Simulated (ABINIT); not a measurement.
Input and output of a self-consistent single point for TiPbO3 (P4mm, 5 atoms in the cell) (ABINIT).

Computed with PBE, PAW (JTH v2.0 PBE PAW) (plane waves; ABINIT 10.0.3).

```
CELL_PARAMETERS angstrom
      3.81981     0.00000     0.00000
      0.00000     3.81981     0.00000
      0.00000     0.00000     4.21989
ATOMIC_POSITIONS crystal
  Ti 0.50000 0.50000 0.58251
  Pb 0.00000 0.00000 0.12359
  O  0.00000 0.50000 0.49416
  O  0.50000 0.00000 0.49416
  O  0.50000 0.50000 0.99578
```

Reference input (self-consistent single point, DFT, PBE, plane waves, PAW (JTH v2.0 PBE PAW)): pseudos = [Ti.GGA_PBE-JTH.xml, Pb.GGA_PBE-JTH.xml, O.GGA_PBE-JTH.xml]; ecut = 30 Ha; pawecutdg = 60 Ha; pawxcdev = 0; ixc = 11; occopt = 1; ngkpt = 7 7 6; nshiftk = 1; shiftk = 0 0 0; potentials = JTH v2.0 PBE PAW; nband = 25; kptopt = 1. This run's input differs from it in these lines:

```diff
@@ -27,3 +27,3 @@
 kptopt 1
-ngkpt 7 7 6
+ngkpt 5 5 5
 nshiftk 1
```

Log, with long lists cut:

```
--- !BeginCycle
solver: {iscf: 17, nstep: 80, nline: 4, wfoptalg: 10, }
tolerances: {toldfe: 1.00E-09, }
...

     iter   Etot(hartree)      deltaE(h)  residm     nres2
 ETOT  1  -150.30914757022    -1.503E+02 2.156E+01 7.984E+02
 ETOT  2  -173.69160848097    -2.338E+01 3.673E+00 2.347E+03
 ETOT  3  -170.20664514592     3.485E+00 6.313E-01 1.055E+03
 ETOT  4  -170.43290198486    -2.263E-01 4.038E-01 9.614E+02
 ETOT  5  -169.77885034302     6.541E-01 4.461E-02 7.845E+02
   [... 26 lines left out ...]
 ETOT 32  -168.49180036400    -2.373E-10 6.294E-05 1.122E-06
 ETOT 33  -168.49180036300     1.001E-09 9.971E-05 5.017E-08
 ETOT 34  -168.49180036330    -2.916E-10 1.088E-04 1.308E-07
 ETOT 35  -168.49180036316     1.316E-10 1.257E-04 3.521E-08
 At SCF step   35, etot is converged :
  for the second time, diff in etot=  1.316E-10 < toldfe=  1.000E-09

 Cartesian components of stress tensor (hartree/bohr^3)
  sigma(1 1)= -4.16425327E-04  sigma(3 2)=  0.00000000E+00
  sigma(2 2)= -4.16425327E-04  sigma(3 1)=  0.00000000E+00
  sigma(3 3)= -4.03054222E-04  sigma(2 1)=  0.00000000E+00

 ----iterations are completed or convergence reached----

 reduced coordinates (array xred) for    5 atoms
       0.500000000000      0.500000000000      0.582510000007
       0.000000000000      0.000000000000      0.123589999993
       0.000000000000      0.500000000000      0.494159999995
       0.500000000000      0.000000000000      0.494159999995
       0.500000000000      0.500000000000      0.995780000009
 cartesian forces (eV/Angstrom) at end:
   [... lines left out ...]
 Fermi (or HOMO) energy (hartree) =   0.23292   Average Vxc (hartree)=  -0.40153
   [... lines left out ...]
local_psp           : -1.29426451188821E+02
total_energy        : -1.68491808407775E+02
total_energy_eV     : -4.58489527584954E+03
...

-Cartesian components of stress tensor (GPa)         [Pressure=  1.2121E+01 GPa]
- sigma(1 1)= -1.22516540E+01  sigma(3 2)=  0.00000000E+00
- sigma(2 2)= -1.22516540E+01  sigma(3 1)=  0.00000000E+00
- sigma(3 3)= -1.18582626E+01  sigma(2 1)=  0.00000000E+00

 Calculation completed.
```

The run converged in 35 iterations. Against the reference run the free energy hardly moves (within 1 meV/atom), the pressure stays at 12.12 GPa, the largest force stays at 0.723 eV/Å and the gap on the mesh goes from 1.877 to 2.030 eV.

The starting cell comes from a database of computed structures (which also holds hypothetical and non-ambient phases and stackings), without a prior relaxation at this level. Its lattice was rescaled by a random factor within 2.5 % of one. Spin-orbit coupling is off. With a pressure of about 12 GPa the cell is away from its equilibrium volume at this level. Another mesh or the band path of this cell gives a smaller gap, so this value is not converged in the mesh.

Cost on one core of a shared machine: roughly 3 min.
